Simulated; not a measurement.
K2PtCl6 (Fm-3m, No. 225, 9 atoms in the cell; start COD 2105524)

The numbers are results of LDA (plane waves, PAW), not measurements.

Settings: plane-wave cutoff 520 eV, 6×6×6 k mesh, Fermi–Dirac smearing 0.01 eV, scalar-relativistic PAW data made under PBE.

Cell (relaxed at this level):

```
K2PtCl6
1.0
    0.00000     4.71518     4.71518
    4.71518     0.00000     4.71518
    4.71518     4.71518     0.00000
Pt K Cl
1 2 6
Cartesian
  0.00000   0.00000   0.00000
  7.07276   7.07276   7.07276
  2.35759   2.35759   2.35759
  4.71518   4.71518   7.13000
  4.71518   4.71518   2.30035
  4.71518   7.13000   4.71518
  4.71518   2.30035   4.71518
  7.13000   4.71518   4.71518
  2.30035   4.71518   4.71518
```

| Property | Result |
|---|---|
| band gap | 1.46 eV (on the SCF k mesh) |
| direct gap at Γ | 3.03 eV |
| bulk modulus B0 | 25.2 GPa |

Note: the relaxation could not lower the start's symmetry, so the cell can be a saddle point above a distorted one; the bulk modulus is −V dP/dV from two relaxed cells at ±2 % in volume.

Spin–orbit coupling is not included.

Static lattice: no zero-point or thermal effects.
